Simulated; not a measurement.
Input and output of a self-consistent single point for TiSi2 (C2, 6 atoms in the cell) (unnamed code).

Level of theory: PBE (plane waves, PAW; the unnamed code).

The change in words: lattice scaled by 0.98; scf.occupations.width: 0.1 eV → 0.05 eV. Reference geometry:
```yaml
crystal:
  lattice:
    - [0.00000, 4.12987, 4.27569]
    - [2.39668, 0.00000, 4.27569]
    - [2.39668, 4.12987, 0.00000]
  atoms:
    - { symbol: Ti, position: [0.50585, 0.50585, 0.49415] }
    - { symbol: Ti, position: [0.75000, 0.75000, 0.75000] }
    - { symbol: Si, position: [0.83743, 0.16257, 0.83743] }
    - { symbol: Si, position: [0.16257, 0.83743, 0.16257] }
    - { symbol: Si, position: [0.41257, 0.08743, 0.41257] }
    - { symbol: Si, position: [0.08743, 0.41257, 0.08743] }
```

Reference input (self-consistent single point, DFT, PBE, plane waves, default PAW files): basis.ecutwfc = 420 eV; kpoints.mp_grid.grid = 7 7 7; hamiltonian.xc = pbe; hamiltonian.pseudopotentials = {kind: paw} (the program's default PAW files); scf.occupations.method = gaussian; scf.occupations.width = 0.1 eV. This run's input differs from it in these lines:

Unnamed-code input:
```diff
@@ -2,5 +2,5 @@
   lattice:
-    - [0.000000, 4.129868, 4.275689]
-    - [2.396679, 0.000000, 4.275689]
-    - [2.396679, 4.129868, 0.000000]
+    - [0.000000, 4.047271, 4.190175]
+    - [2.348745, 0.000000, 4.190175]
+    - [2.348745, 4.047271, 0.000000]
   atoms:
@@ -20,3 +20,3 @@
 scf:
-  occupations: { method: gaussian, width: 0.1 }
+  occupations: { method: gaussian, width: 0.05 }
 output:
```

Output, abridged:

```
SCF iter   1: F=—  HF=-7545.723656 eV  |F-HF|=—  |Δ(HF+E_count)|=         —  Δρ=4.56e-3  dr2=2.51e-2  ethr=1.77e-3  ⟨swp⟩=6.3  Hψ=13180  notcnv=0  defer=2
all-band conjugate gradients solve this SCF's bands
preconditioner: auto → Kerker (q_TF=auto, 2.432 Å⁻¹)
SCF iter   2: F=—  HF=-7545.720457 eV  |F-HF|=—  |Δ(HF+E_count)|=   3.20e-3  Δρ=2.18e-3  dr2=5.12e-3  ethr=6.27e-5  ⟨swp⟩=2.0  Hψ=3803  notcnv=0  defer=145
SCF iter   3: F=—  HF=-7545.719766 eV  |F-HF|=—  |Δ(HF+E_count)|=   6.92e-4  Δρ=5.55e-4  dr2=3.38e-4  ethr=1.28e-5  ⟨swp⟩=2.2  Hψ=3296  notcnv=0  defer=145
SCF iter   4: F=—  HF=-7545.719704 eV  |F-HF|=—  |Δ(HF+E_count)|=   6.18e-5  Δρ=9.82e-5  dr2=7.11e-6  ethr=8.46e-7  ⟨swp⟩=2.0  Hψ=3560  notcnv=0  defer=145
SCF iter   5: F=—  HF=-7545.719696 eV  |F-HF|=—  |Δ(HF+E_count)|=   7.93e-6  Δρ=1.77e-5  dr2=1.63e-7  ethr=1.78e-8  ⟨swp⟩=2.0  Hψ=3408  notcnv=0  defer=145
SCF iter   6: F=-7545.719696 eV  HF=-7545.719696 eV  |F-HF|=4.23e-9  |Δ(HF+E_count)|=   2.00e-8  Δρ=2.84e-6  dr2=6.74e-9  ethr=2.50e-10  ⟨swp⟩=8.4  Hψ=10635  notcnv=0
SCF 1 converged in 6 iterations: F = -7545.719696 eV  dr2 = 6.74e-9
Free energy (F): -7545.719696 eV
Internal energy: -7545.717238 eV  (E = F + TS)
E sigma→0 (E₀):  -7545.718467 eV
Entropy (-TS):   -0.002458 eV (-0.410 meV/atom)
Fermi energy:    13.398120 eV
--- Forces (eV/Å), atoms counted from 1 ---
  atom   1  Ti     0.00000000    -0.00000000    -0.84888267
  atom   2  Ti     0.00000000     0.00000000     0.06396232
  atom   3  Si    -0.00331375    -0.05907067     0.05117398
  atom   4  Si     0.00331375     0.05907067     0.05117398
  atom   5  Si     0.19358450     0.04653746     0.34128462
  atom   6  Si    -0.19358450    -0.04653746     0.34128462
--- Stress (GPa, compression-positive) ---
       11.159097      -0.518699      -0.000000
       -0.518699       8.119531       0.000000
       -0.000000       0.000000      13.532891
  P = ⅓ Tr σ = 10.9372 GPa (109.372 kbar)
  The stress holds the Pulay correction. Without it, at fixed plane waves, as pw.x and ABINIT print it: P = 10.9061 GPa
```

The run converged in 6 iterations. Against the reference run the free energy goes up by 29.7 meV/atom, the pressure goes from 0.81 to 10.94 GPa and the largest force goes from 0.718 to 0.849 eV/Å.

The starting cell comes from a database of computed structures (which also holds hypothetical and non-ambient phases and stackings), without a prior relaxation at this level. Its lattice was rescaled by up to half a per cent. One atom was moved a little off its site on purpose. For this run, on top of that: lattice scaled by 0.98. Spin polarisation is off. With a pressure of about 11 GPa the cell is away from its equilibrium volume at this level. The unnamed code's pressure includes its estimate of the finite-basis (Pulay) stress.
